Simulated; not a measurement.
## Thickness series in V

Consider V in the bcc (W type) structure (space group Im-3m, No. 229).

```xyz
1
Lattice="-1.4987 1.4987 1.4987 1.4987 -1.4987 1.4987 1.4987 1.4987 -1.4987" Properties=species:S:1:pos:R:3 pbc="T T T"
V      0.0000     0.0000     0.0000
```

Cartesian axes are those of the cell as printed.

Free-standing slabs (1 atom(s) a layer) normal to [110] with 15 Å of vacuum; in-plane cell held at bulk.

The values are results of PBE (PAW; 420 eV plane waves; spin-orbit coupling left out), earlier PAW set, not measurements.

Notes on the quantities. excess energy per area of both faces: slab less bulk energy over the cell's area: twice a surface energy; uncertain by up to 0.2 J/m²; layer's space group: with vacuum.

| variant | excess energy per area of both faces | thickness between the outermost nuclei | layer's space group | shortest interatomic distance |
|---|---|---|---|---|
| base | – | – | – | 2.596 Å |
| 1 layer | – | – | Cmmm (No. 65) | 2.596 Å |
| 2 layers | 4.90 J/m² | 1.87 Å | Cmme (No. 67) | 2.398 Å |
| 3 layers | 4.9 J/m² | 4.07 Å | Cmmm (No. 65) | 2.526 Å |
| 4 layers | 4.8 J/m² | 6.08 Å | Cmme (No. 67) | 2.482 Å |
| 5 layers | 4.8 J/m² | 8.21 Å | Cmmm (No. 65) | 2.496 Å |
| 6 layers | 4.9 J/m² | 10.34 Å | Cmme (No. 67) | 2.495 Å |
| 7 layers | 4.8 J/m² | 12.46 Å | Cmmm (No. 65) | 2.493 Å |

Slab and bulk use different k-meshes, which limits the precision of the excess energy. No phonon test of stability was made. Seeded moments were not kept for the base. The final runs are not spin-polarised.
